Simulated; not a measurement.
Starting geometry of a relaxation of a model of amorphous Hf20O41 on silicon (110), as a machine-learned potential (CHGNet) left it. It is a model cell: composition and starting density were chosen by hand.

```yaml
crystal:
  lattice:
    - [10.94000, 0.00000, 0.00000]
    - [0.00000, 7.73575, 0.00000]
    - [0.00000, 0.00000, 23.85837]
  atoms:
    - { symbol: Si, position: [0.34872, 0.01440, 0.01679] }
    - { symbol: Si, position: [0.97950, 0.26989, 0.01169] }
    - { symbol: Si, position: [0.36030, 0.51857, 0.01931] }
    - { symbol: Si, position: [0.96735, 0.78767, 0.01731] }
    - { symbol: Si, position: [0.83967, 0.03602, 0.01404] }
    - { symbol: Si, position: [0.47513, 0.26000, 0.01907] }
    - { symbol: Si, position: [0.86229, 0.52557, 0.01811] }
    - { symbol: Si, position: [0.47837, 0.77084, 0.01708] }
    - { symbol: Si, position: [0.22683, 0.01327, 0.09715] }
    - { symbol: Si, position: [0.10607, 0.26502, 0.09288] }
    - { symbol: Si, position: [0.22774, 0.51563, 0.09637] }
    - { symbol: Si, position: [0.10122, 0.76702, 0.09451] }
    - { symbol: Si, position: [0.72905, 0.01553, 0.09739] }
    - { symbol: Si, position: [0.60773, 0.26471, 0.09744] }
    - { symbol: Si, position: [0.73232, 0.51530, 0.09602] }
    - { symbol: Si, position: [0.60597, 0.76495, 0.09643] }
    - { symbol: Si, position: [0.35771, 0.01161, 0.17735] }
    - { symbol: Si, position: [0.98412, 0.26192, 0.17577] }
    - { symbol: Si, position: [0.35693, 0.51172, 0.17712] }
    - { symbol: Si, position: [0.98255, 0.76189, 0.17694] }
    - { symbol: Si, position: [0.85802, 0.01243, 0.17701] }
    - { symbol: Si, position: [0.48255, 0.26214, 0.17763] }
    - { symbol: Si, position: [0.85821, 0.51179, 0.17680] }
    - { symbol: Si, position: [0.48267, 0.76169, 0.17760] }
    - { symbol: Si, position: [0.23405, 0.00976, 0.25839] }
    - { symbol: Si, position: [0.10922, 0.26001, 0.25785] }
    - { symbol: Si, position: [0.23417, 0.50991, 0.25864] }
    - { symbol: Si, position: [0.10925, 0.75973, 0.25776] }
    - { symbol: Si, position: [0.73432, 0.01035, 0.25824] }
    - { symbol: Si, position: [0.60917, 0.26023, 0.25830] }
    - { symbol: Si, position: [0.73455, 0.50979, 0.25818] }
    - { symbol: Si, position: [0.60927, 0.75981, 0.25866] }
    - { symbol: Si, position: [0.35936, 0.00858, 0.33971] }
    - { symbol: Si, position: [0.98528, 0.25936, 0.33934] }
    - { symbol: Si, position: [0.35928, 0.50910, 0.34027] }
    - { symbol: Si, position: [0.98490, 0.75854, 0.33864] }
    - { symbol: Si, position: [0.85960, 0.00955, 0.33916] }
    - { symbol: Si, position: [0.48384, 0.25914, 0.33925] }
    - { symbol: Si, position: [0.85954, 0.50902, 0.33924] }
    - { symbol: Si, position: [0.48459, 0.75900, 0.34039] }
    - { symbol: Si, position: [0.23660, 0.00597, 0.42087] }
    - { symbol: Si, position: [0.11108, 0.25785, 0.42096] }
    - { symbol: Si, position: [0.23498, 0.50810, 0.42226] }
    - { symbol: Si, position: [0.11307, 0.75528, 0.41861] }
    - { symbol: Si, position: [0.73289, 0.01169, 0.41956] }
    - { symbol: Si, position: [0.60696, 0.26172, 0.41968] }
    - { symbol: Si, position: [0.72902, 0.51063, 0.41913] }
    - { symbol: Si, position: [0.60680, 0.76063, 0.42256] }
    - { symbol: Si, position: [0.36438, 0.00210, 0.50093] }
    - { symbol: Si, position: [0.99420, 0.26396, 0.50319] }
    - { symbol: Si, position: [0.34405, 0.52500, 0.50710] }
    - { symbol: Si, position: [0.97249, 0.74971, 0.49168] }
    - { symbol: Si, position: [0.87494, 0.01677, 0.49206] }
    - { symbol: Si, position: [0.47107, 0.27071, 0.49882] }
    - { symbol: Si, position: [0.85189, 0.50735, 0.49887] }
    - { symbol: Si, position: [0.49372, 0.75789, 0.50738] }
    - { symbol: Hf, position: [0.63889, 0.19297, 0.62170] }
    - { symbol: Hf, position: [0.91989, 0.11058, 0.64197] }
    - { symbol: Hf, position: [0.80760, 0.46025, 0.82130] }
    - { symbol: Hf, position: [0.17217, 0.78040, 0.59594] }
    - { symbol: Hf, position: [0.43302, 0.40027, 0.90561] }
    - { symbol: Hf, position: [0.82940, 0.97684, 0.79762] }
    - { symbol: Hf, position: [0.40965, 0.48419, 0.67750] }
    - { symbol: Hf, position: [0.71804, 0.14197, 0.91907] }
    - { symbol: Hf, position: [0.91256, 0.54889, 0.62498] }
    - { symbol: Hf, position: [0.33719, 0.64315, 0.79966] }
    - { symbol: Hf, position: [0.29692, 0.17637, 0.79883] }
    - { symbol: Hf, position: [0.05949, 0.98946, 0.89073] }
    - { symbol: Hf, position: [0.17352, 0.25181, 0.58381] }
    - { symbol: Hf, position: [0.65069, 0.69781, 0.73038] }
    - { symbol: Hf, position: [0.65496, 0.76782, 0.59708] }
    - { symbol: Hf, position: [0.30990, 0.79173, 0.91848] }
    - { symbol: Hf, position: [0.11324, 0.43980, 0.89411] }
    - { symbol: Hf, position: [0.37143, 0.01845, 0.67266] }
    - { symbol: Hf, position: [0.59462, 0.19526, 0.77454] }
    - { symbol: Hf, position: [0.08776, 0.85911, 0.73203] }
    - { symbol: O, position: [0.80300, 0.23367, 0.77972] }
    - { symbol: O, position: [0.01138, 0.90651, 0.80960] }
    - { symbol: O, position: [0.46331, 0.24756, 0.83700] }
    - { symbol: O, position: [0.28330, 0.51457, 0.95182] }
    - { symbol: O, position: [0.56001, 0.28463, 0.55789] }
    - { symbol: O, position: [0.08311, 0.01563, 0.61806] }
    - { symbol: O, position: [0.53005, 0.97176, 0.63235] }
    - { symbol: O, position: [0.55811, 0.61783, 0.64826] }
    - { symbol: O, position: [0.98234, 0.47560, 0.84138] }
    - { symbol: O, position: [0.33567, 0.39772, 0.74901] }
    - { symbol: O, position: [0.05410, 0.24822, 0.94593] }
    - { symbol: O, position: [0.31396, 0.89484, 0.83813] }
    - { symbol: O, position: [0.01681, 0.68819, 0.55970] }
    - { symbol: O, position: [0.54339, 0.29134, 0.68776] }
    - { symbol: O, position: [0.87965, 0.03854, 0.88324] }
    - { symbol: O, position: [0.23979, 0.51234, 0.56608] }
    - { symbol: O, position: [0.03413, 0.33872, 0.63468] }
    - { symbol: O, position: [0.13112, 0.73575, 0.90133] }
    - { symbol: O, position: [0.67030, 0.95924, 0.74128] }
    - { symbol: O, position: [0.78472, 0.71453, 0.79468] }
    - { symbol: O, position: [0.31638, 0.25965, 0.64206] }
    - { symbol: O, position: [0.21037, 0.05148, 0.73021] }
    - { symbol: O, position: [0.04809, 0.70257, 0.66351] }
    - { symbol: O, position: [0.92422, 0.00040, 0.71601] }
    - { symbol: O, position: [0.66077, 0.05129, 0.84473] }
    - { symbol: O, position: [0.77877, 0.67852, 0.66795] }
    - { symbol: O, position: [0.76496, 0.98862, 0.61265] }
    - { symbol: O, position: [0.17847, 0.67213, 0.76590] }
    - { symbol: O, position: [0.46265, 0.68275, 0.74112] }
    - { symbol: O, position: [0.74225, 0.37820, 0.89157] }
    - { symbol: O, position: [0.25862, 0.01049, 0.95447] }
    - { symbol: O, position: [0.30305, 0.77269, 0.65777] }
    - { symbol: O, position: [0.14387, 0.17657, 0.84882] }
    - { symbol: O, position: [0.80076, 0.31718, 0.64179] }
    - { symbol: O, position: [0.45000, 0.63850, 0.87467] }
    - { symbol: O, position: [0.77799, 0.58365, 0.56097] }
    - { symbol: O, position: [0.55144, 0.25012, 0.95287] }
    - { symbol: O, position: [0.27304, 0.43165, 0.84936] }
    - { symbol: O, position: [0.43698, 0.06118, 0.74879] }
    - { symbol: O, position: [0.27138, 0.00579, 0.56199] }
    - { symbol: O, position: [0.63941, 0.46245, 0.77377] }
```

Calculation: PBE, scalar-relativistic without spin-orbit coupling (plane waves to 420 eV, PAW). Sampling: a 1×2×1 Γ-centred mesh; Fermi-Dirac width 0.05 eV; no spin polarisation. The cell may change along c alone.

Bonds are counted up to Si-Si 2.60 Å, Si-Hf 2.89 Å, Si-O 2.12 Å, Hf-Hf 3.34 Å, Hf-O 2.72 Å, O-O 1.58 Å. Two cations that share two anions don't count as bonded, nor two that share one unless they lie closer than Si-Si 2.38 Å, Si-Hf 2.81 Å, Hf-Hf 3.25 Å.

Problem. What does the relaxation do?

Solution. The energy falls by 26 meV/atom in 18 steps, and the largest force component goes from 1.17 to 0.024 eV/Å. The calculation finished and met its thresholds. The volume changes by -0.2 %, to 2014.4 Å³ (the energy change holds a step of up to some meV/atom where a fresh plane-wave basis is taken at the new cell). Stress components of up to 1.8 GPa stay. Mean coordination at one set of cut-offs (metal atoms count anions alone where O, N, F or Cl are present; crystal and film together): Si 3.93 to 3.91, Hf 5.60 to 5.60, O 2.95 to 2.95. A later run seeded with moments lost them.

Problem. Which 6 atoms move most, and how (Å, apart from the cell's own change and a common shift)?

Solution. 
| atom | dx | dy | dz |
|---|---|---|---|
| Si53 | -0.71 | 0.08 | 0.29 |
| O106 | -0.63 | 0.13 | -0.21 |
| Hf61 | 0.62 | -0.01 | -0.16 |
| O80 | 0.51 | -0.22 | -0.05 |
| O94 | 0.42 | -0.37 | 0.01 |
| O87 | 0.18 | 0.29 | 0.40 |
